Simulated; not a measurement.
A run: SrTiO3 with a change (uniaxial strain ε_zz = +0.60 %); the program, PBE, PAW, cutoff 420 eV, without spin-orbit coupling.

Input:

Input:
```yaml
crystal:
  lattice:
    - [3.9364167579, 0, 0]
    - [0, 3.9364167579, 0]
    - [0, 0, 3.9600352584]
  atoms:
    - { symbol: Sr, position: [0, 0, 0] }
    - { symbol: Ti, position: [0.5, 0.5, 0.5] }
    - { symbol: O, position: [0.5, 0, 0.5] }
    - { symbol: O, position: [0, 0.5, 0.5] }
    - { symbol: O, position: [0.5, 0.5, 0] }
basis: { ecutwfc: 420, ecutrho_ratio: 4, xc_grid: 2, fft_grid_basis: typed }
kpoints: { mp_grid: { grid: [8, 8, 8] } }
hamiltonian:
  xc: pbe
  dispersion: none
  pseudopotentials: { kind: paw }
scf: { occupations: { method: fermi_dirac, width: 0.05 }, convergence: { dr2_threshold: 0.0000000005 } }
relax: { f_tol: 0.005, max_steps: 50 }
output: { forces: true, stress: true }
checkpoint: { write: state.ck, write_every: 1000 }
```

Output (explanatory and most iteration lines left out):

```
Relaxation: its limit of steps is 50 (relax.max_steps)
Pseudopotential: Sr, paw, valence charge 10
Pseudopotential: Ti, paw, valence charge 12
Pseudopotential: O, paw, valence charge 6
Crystal: 5 atoms, lattice volume = 61.362 Å³
Basis set: ecut = 420 eV, 1213 PW (Γ), exchange–correlation on 54×54×54 points (8 copies of the dense FFT grid, shifted against one another)
Bands: 25, of which v1, the nominal top of the filled ones, is band 20 counted from 1 (19 counted from 0)
Symmetry: 16 space group operations
Space group: P4/mmm (ITA 123), of the structure as read, at distance tolerance 3.9e-5 Å
k-points: 75 of 512
Functional: x = pbe(κ = 0.804, μ = 0.2195149727645171), c = pbe(β = 0.06672455060314922)
SCF iter   1: F=—  HF=-7754.483626 eV  |F-HF|=—  |Δ(HF+E_count)|=         —  Δρ=1.97e-3  dr2=1.48e-3  ethr=1.77e-3  ⟨swp⟩=7.3  Hψ=9712  notcnv=0
SCF iter   2: F=—  HF=-7754.485995 eV  |F-HF|=—  |Δ(HF+E_count)|=   2.37e-3  Δρ=8.99e-4  dr2=2.31e-4  ethr=3.71e-6  ⟨swp⟩=3.2  Hψ=3927  notcnv=0
SCF 1 converged in 9 iterations: F = -7754.485472 eV  dr2 = 1.65e-10
relax step   1: F+E_penalty+E_count = -7754.48547244 eV  Δ(F+E_penalty+E_count) = +0.000e0 eV  max|allowed force component| = 1.085e-28 eV/Å  Δτ_max = 0.0000 Å  (9 SCF iters, accepted)
SCF converged after 9 iterations
Free energy (F): -7754.485472 eV
Internal energy: -7754.485472 eV  (E = F + TS)
E sigma→0 (E₀):  -7754.485472 eV
Fermi energy:    10.507261 eV
--- Forces (eV/Å), atoms counted from 1 ---
  atom   1  Sr     0.00000000     0.00000000     0.00000000
  atom   2  Ti     0.00000000    -0.00000000    -0.00000000
  atom   3  O      0.00000000    -0.00000000    -0.00000000
  atom   4  O      0.00000000     0.00000000     0.00000000
  atom   5  O     -0.00000000    -0.00000000    -0.00000000
--- Stress (GPa, compression-positive) ---
       -0.577563       0.000000       0.000000
        0.000000      -0.577563       0.000000
        0.000000       0.000000      -1.815941
  P = ⅓ Tr σ = -0.9904 GPa (-9.904 kbar)
--- Relaxed structure (1 steps of the walk, 1 accepted, 0 SCFs on fresh bases) ---
  atoms:
    - { symbol: Sr, position: [0.0, 0.0, 0.0] }
    - { symbol: Ti, position: [0.49999999999999994, 0.49999999999999994, 0.5] }
    - { symbol: O, position: [0.49999999999999994, 0.0, 0.5] }
    - { symbol: O, position: [0.0, 0.49999999999999994, 0.5] }
    - { symbol: O, position: [0.49999999999999994, 0.49999999999999994, 0.0] }
```

No phonon test of stability was made. All final runs are without spin polarisation. The cell was made from SrTiO3 in the cubic perovskite structure (space group Pm-3m, No. 221) by this change: uniaxial strain ε_zz = +0.60 %. Many cubic perovskites are stable only at high temperature; tilts and polar distortions were not tested.
